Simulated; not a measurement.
A user runs the unnamed code on Rb3Li (Fm-3m, 4 atoms in the cell) and asks whether the run is sound. The aim is a self-consistent single point with DFT, PBEsol, plane waves, default PAW files made with PBE.

Input as run:

Unnamed-code input:
```yaml
# Rb3Li
crystal:
  lattice:
    - [0.000000, 5.149710, 5.149710]
    - [5.149710, 0.000000, 5.149710]
    - [5.149710, 5.149710, 0.000000]
  atoms:
    - { symbol: Rb, position_ang: [2.574855, 2.574855, 2.574855] }
    - { symbol: Rb, position_ang: [7.724565, 7.724565, 7.724565] }
    - { symbol: Rb, position_ang: [5.149710, 5.149710, 5.149710] }
    - { symbol: Li, position_ang: [0.000000, 0.000000, 0.000000] }
basis:
  ecutwfc: 30
kpoints:
  mp_grid: { grid: [6, 6, 6] }
hamiltonian:
  xc: pbesol
  pseudopotentials: { kind: paw }
scf:
  occupations: { method: fermi_dirac, width: 0.1 eV }
output:
  forces: true
  eigenvalues: true
  stress: true
```

The program printed (abridged):

```
WARN basis.ecutwfc = 30 eV is below the records' recommended cutoff, and the density's cutoff is lower with it unless basis.ecutrho_ratio is high enough to …
WARN dft: RAYON_NUM_THREADS=1 ignored (pool sized by the plan → 1); use --threads N
Pseudopotentials: kind: paw
Pseudopotential: Rb, paw, valence charge 9
Pseudopotential: Li, paw, valence charge 3
Crystal: 4 atoms, lattice volume = 273.136 Å³
Basis set: ecut = 30 eV, 113 PW (Γ), exchange–correlation on 30×30×30 points (8 copies of the dense FFT grid, shifted against one another)
Bands: 19, of which v1, the nominal top of the filled ones, is band 15 counted from 1 (14 counted from 0)
Symmetry: 48 space group operations
Space group: Fm-3m (ITA 225), of the structure as read, at distance tolerance 6.5e-5 Å
k-points: 16 of 216
PAW frozen core: Rb, regenerated for the run's functional, and the local potential with it
Initial density: superposition of atomic densities (neutral atoms: chi_scale 0, normalization atom), corrected by the library's trained network
Initial wavefunctions: pseudopotential atomic-orbital guess
Eigensolver: davidson
Functional: x = pbesol(κ = 0.804, μ = 0.12345679012345678), c = pbesol(β = 0.046)
SCF iter   1: F=—  HF=-9614.542581 eV  |F-HF|=—  |Δ(HF+E_count)|=         —  Δρ=2.12e-1  dr2=1.84e2  ethr=1.77e-3  ⟨swp⟩=6.2  Hψ=3195  notcnv=0
all-band conjugate gradients solve this SCF's bands
automatic band count: the SCF goes on with 23 bands, as 19 were too few: the levels above may hold too much charge
preconditioner: auto → LDOS
   [... lines left out ...]
SCF iter   8: F=—  HF=-9494.355513 eV  |F-HF|=—  |Δ(HF+E_count)|=   4.32e-6  Δρ=7.17e-5  dr2=5.66e-5  ethr=4.09e-8  ⟨swp⟩=1.0  Hψ=368  notcnv=0
SCF iter   9: F=—  HF=-9494.355505 eV  |F-HF|=—  |Δ(HF+E_count)|=   8.42e-6  Δρ=3.82e-5  dr2=1.54e-5  ethr=4.09e-8  ⟨swp⟩=1.9  Hψ=408  notcnv=0
SCF iter  10: F=—  HF=-9494.355502 eV  |F-HF|=—  |Δ(HF+E_count)|=   2.92e-6  Δρ=7.76e-6  dr2=6.64e-7  ethr=4.09e-8  ⟨swp⟩=1.9  Hψ=397  notcnv=0
SCF iter  11: F=-9494.355502 eV  HF=-9494.355502 eV  |F-HF|=8.55e-11  |Δ(HF+E_count)|=   1.30e-7  Δρ=3.12e-7  dr2=5.97e-10  ethr=3.33e-10  ⟨swp⟩=7.1  Hψ=1519  notcnv=0
SCF 1 converged in 11 iterations: F = -9494.355502 eV  dr2 = 5.97e-10
Free energy (F): -9494.355502 eV
Internal energy: -9494.206556 eV  (E = F + TS)
E sigma→0 (E₀):  -9494.281029 eV
Entropy (-TS):   -0.148946 eV (-37.237 meV/atom)
Fermi energy:    4.036958 eV
--- Forces (eV/Å), atoms counted from 1 ---
  atom   1  Rb    -0.00000000     0.00000000    -0.00000000
   [... zero for the other atoms too ...]
--- Stress (GPa, compression-positive) ---
       -4.480825       0.000000       0.000000
       -0.000000      -4.480825       0.000000
        0.000000      -0.000000      -4.480825
  P = ⅓ Tr σ = -4.4808 GPa (-44.808 kbar)
  The stress holds the Pulay correction. Without it, at fixed plane waves, as pw.x and ABINIT print it: P = -194.2174 GPa
```

Is this run sound? If not, what is wrong?

The run is not sound. The fault is this: a cutoff meant in Ry typed as a bare number, read as eV. A bare number is read in the key's own unit, and eV, Ry (13.6 eV) and Ha (27.2 eV) lie far apart, so the setting ends up far from the one that was meant. To fix it, convert the value to the unit that the key expects. The run converged in 11 iterations without an error; against the sound input the free energy rises by 89.8 eV/atom and the pressure goes from -0.12 to -4.48 GPa. At a fixed set of plane waves, without the program's Pulay estimate, the pressure is -194.22 GPa against -0.12 GPa.

The sound input it was made from differs as follows (other fixes are possible):
```diff
-  ecutwfc: 30
+  ecutwfc: 420.0 eV
```

With that input, the run converged in 7 iterations: free energy E − TS (on the zero of these files) -9853.5474 eV; Fermi level (on the code's own zero) 2.07 eV; pressure -0.12 GPa (DFT, PBEsol, plane waves, default PAW files made with PBE).

On the sound input: the starting cell comes from a database of computed structures (which also holds hypothetical and non-ambient phases and stackings), without a prior relaxation at this level. The unnamed code's pressure includes its estimate of the finite-basis (Pulay) stress.
